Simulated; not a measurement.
Defect migration in 4H silicon carbide: C vacancy, neutral cell. The step: one C atom jumps into the vacancy from a nearby C site; the atom moves 3.13 Å along (-1.01, -1.01, 0.00) of the unit cell; the moving atom starts with neighbours 1 Si at 1.89, 3 Si at 1.90 Å and ends with 1 Si at 1.89, 3 Si at 1.90 Å. DFT values are from the program (plane-wave PAW, 420 eV unless said) in a cell of 72 host sites, spin-restricted, static, with no finite-size correction. The charge state is imposed; whether it is stable for some Fermi level was not computed. Forms of the defect that were not tried may lie lower. The order of the sites in energy changes with the mesh. For the PBE band: the saddle point's order was not checked.

```json
[
 {"Level": "CHGNet universal potential (has no charge state), its own band", "Forward barrier (eV)": "2.80", "Cost of the band or of the saddle's single point": "-"},
 {"Level": "PBE, the Γ point alone, band relaxed", "Forward barrier (eV)": "3.08", "Cost of the band or of the saddle's single point": "about 8 core-minutes (a rough figure)"},
 {"Level": "PBE, a 2×2×2 k-point mesh shifted by half a step along c, same geometries", "Forward barrier (eV)": "3.57", "Cost of the band or of the saddle's single point": "roughly 40 core-seconds"},
 {"Level": "r2SCAN at 500 eV, the Γ point alone, same geometries", "Forward barrier (eV)": "___", "Cost of the band or of the saddle's single point": "about 24 core-seconds (a rough figure)"}
]
```

### Question
Fill in the missing entries.

### Answer

- r2SCAN at 500 eV, the Γ point alone, same geometries, Forward barrier (eV): 3.42

The program is an electronic-structure code.
